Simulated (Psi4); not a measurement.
Psi4 1.11, WB97X/def2-svp: Ti(NMe)(Cl)(Cp) (C[N]=[Ti+][Cl].c1cc[cH-]c1), 17 atoms. The geometry is a generated start, not checked to be a minimum at this level.

| Item | Value |
|---|---|
| task | energy |
| method | wb97x |
| basis | def2-svp |
| memory | 3 GB |
| maxiter | 100 |
| keys of the molecule block | symmetry c1 |
| scf_type | df (default) |
| e_convergence | 1e-06 (default) |
| d_convergence | 1e-06 (default) |
| dft_radial_points | 75 (default) |
| dft_spherical_points | 302 (default) |
| basis functions | 187 |
| grid points | 359017 |

```xyz
17

Ti    -0.3852     0.3883     0.4685
N     -1.6630     0.1104    -0.5659
C     -2.7809    -0.0849    -1.3950
H     -2.5529    -0.7947    -2.2041
H     -3.6270    -0.4801    -0.8137
H     -3.0932     0.8676    -1.8481
Cl    -1.2159     1.6235     2.0467
C      1.7953     0.9992     0.2384
C      1.4951     0.0319    -0.7602
C      1.1609    -1.1788    -0.1054
C      1.2466    -0.9565     1.2963
C      1.6701     0.3751     1.4965
H      2.2122     1.9871     0.0530
H      1.6415     0.1535    -1.8286
H      1.0012    -2.1357    -0.5894
H      1.1781    -1.7277     2.0620
H      1.9171     0.8218     2.4488
```

Charge 0 and multiplicity 1 are set for this test and not shown to be the ground state.

With the defaults (diis = true, scf_initial_accelerator = adiis, damping_percentage = 0, level_shift = 0, level_shift_cutoff = 0.01, diis_max_vecs = 10, diis_start = 1, soscf = false, soscf_start_convergence = 0.01, guess = auto, which took SAD) it converges in 11 SCF iterations. One run each on 2 threads, with these changes:
- soscf = true, soscf_start_convergence = 0.1
- guess = modhuckel
- soscf = true
- diis = false, scf_initial_accelerator = none, damping_percentage = 60
- diis_start = 4
- level_shift = 0.1, level_shift_cutoff = 0.001
- guess = sadno
- scf_initial_accelerator = ediis
- diis_max_vecs = 6

### Question
Which of these changes keep the SCF from converging, or lead it to another solution?

### Answer
No convergence: diis = false, scf_initial_accelerator = none, damping_percentage = 60 (the run ends without SCF convergence in 100 iterations). The rest reach the solution of the defaults.

```csv
setting,SCF iterations,JK calls,end
"soscf = true, soscf_start_convergence = 0.1",7,28,same solution
soscf = true,8,29,same solution
the defaults,11,12,same solution
diis_max_vecs = 6,11,12,same solution
scf_initial_accelerator = ediis,11,12,same solution
"level_shift = 0.1, level_shift_cutoff = 0.001",12,13,same solution
guess = modhuckel,13,41,same solution
guess = sadno,13,13,same solution
diis_start = 4,20,21,same solution
"diis = false, scf_initial_accelerator = none, damping_percentage = 60",100,101,no convergence
```

An SOSCF iteration holds several JK calls; a Hückel guess adds calls on atoms. 1 further run of the study ended by our limits or in an error and is left out.
